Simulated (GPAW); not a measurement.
Convergence study of the plane-wave cutoff for C (P3m1, 4 atoms in the cell)

```
CELL_PARAMETERS angstrom
      1.23369    -2.13681     0.00000
      1.23369     2.13681     0.00000
      0.00000     0.00000     6.73013
ATOMIC_POSITIONS crystal
  C  0.00000 0.00000 0.25743
  C  0.00000 0.00000 0.75000
  C  0.33333 0.66667 0.25000
  C  0.66667 0.33333 0.75000
```

Computed with PBEsol, GPAW PAW datasets PBEsol (made by gpaw-setup) (plane waves; GPAW).

Base settings: mode = pw; ecut = 950 eV; xc = PBEsol; kpts = 5 5 2; mesh shift (steps) = 0 0 0; occupations.name = methfessel-paxton; occupations.width = 0.1 eV; occupations.order = 0; nbands = -8; convergence.density = 1e-05 e/electron.

Moved along: nbands, convergence.bands.

The second cell is the first with its lattice scaled by 0.98.

The mesh stays at the base's, so the ladder's end is converged at best in this setting alone.

Only quantities that move along the ladder and can be compared are tabulated.

The count of work is k-points × plane waves × bands × iterations; it is no time. Core times come from one kind of shared machine, to one figure; runs under 30 s give none.

The starting cell has typed, rounded lattice constants, without a prior relaxation at this level. Its lattice was rescaled by up to half a per cent. One atom was moved a little off its site on purpose.

| ecut | free energy less the last step's (meV/atom) | energy of the compressed cell less the first (meV/atom) | pressure (GPa) | largest difference of a force vector from the last step's (eV/Å) | count of work / last | core time / last (rough) |
|---|---|---|---|---|---|---|
| 330 eV | 355.84 | 19.65 | -26.14 | 0.040 | 0.049 | – |
| 380 eV | 145.83 | 20.16 | -14.17 | 0.002 | 0.067 | – |
| 430 eV | 63.91 | 20.73 | -7.61 | 0.001 | 0.068 | – |
| 475 eV | 34.32 | 21.67 | -4.30 | 0.002 | 0.085 | – |
| 520 eV | 24.23 | 21.97 | -2.73 | 0.001 | 0.11 | – |
| 570 eV | 21.46 | 22.23 | -2.15 | 0.000 | 0.12 | – |
| 665 eV | 19.52 | 22.19 | -2.33 | 0.000 | 0.14 | – |
| 760 eV | 14.76 | 21.89 | -2.62 | 0.000 | 0.19 | – |
| 855 eV | 9.74 | 21.62 | -2.66 | 0.000 | 0.24 | 0.3 |
| 950 eV | 5.78 | 21.73 | -2.57 | 0.001 | 0.14 | – |
| 1045 eV | 2.90 | 21.80 | -2.43 | 0.000 | 0.32 | 0.4 |
| 1140 eV | 1.29 | 21.74 | -2.31 | 0.000 | 0.37 | 0.4 |
| 1280 eV | 0.34 | 21.69 | -2.22 | 0.000 | 0.43 | 0.4 |
| 1425 eV | 0.07 | 21.67 | -2.19 | 0.000 | 0.51 | 0.5 |
| 1660 eV | 0.00 | 21.67 | -2.17 | 0.000 | 0.65 | 0.5 |
| 1900 eV | 0.00 | 21.67 | -2.17 | 0.000 | 0.79 | 0.6 |
| 2280 eV | 0.00 | 21.67 | -2.17 | 0.000 | 1.0 | 1 |

Coarsest ecut that holds the free energy within 2 meV/atom of the last step, with all finer ones: 1140 eV, at 0.37 of the last step's count of work and about 0.4 of the last step's time; the step before is off by 2.9 meV/atom.

Coarsest ecut that holds the pressure within 0.1 GPa of the last step, with all finer ones: 1280 eV, at 0.43 of the last step's count of work and about 0.4 of the last step's time; the step before is off by 0.14 GPa.

Coarsest ecut that holds the energy of the compressed cell less the first within 0.2 meV/atom of the last step, with all finer ones: 855 eV, at 0.24 of the last step's count of work and about 0.3 of the last step's time; the step before is off by 0.22 meV/atom.

The energy difference between the two cells stays within 1 meV/atom of the last step's from 430 eV on, the total only from 1280 eV on: much of the error is common to both cells and cancels.

At the lowest cutoff the pressure lies 24.0 GPa under the last step's, the usual sign of Pulay stress in an incomplete plane-wave basis.
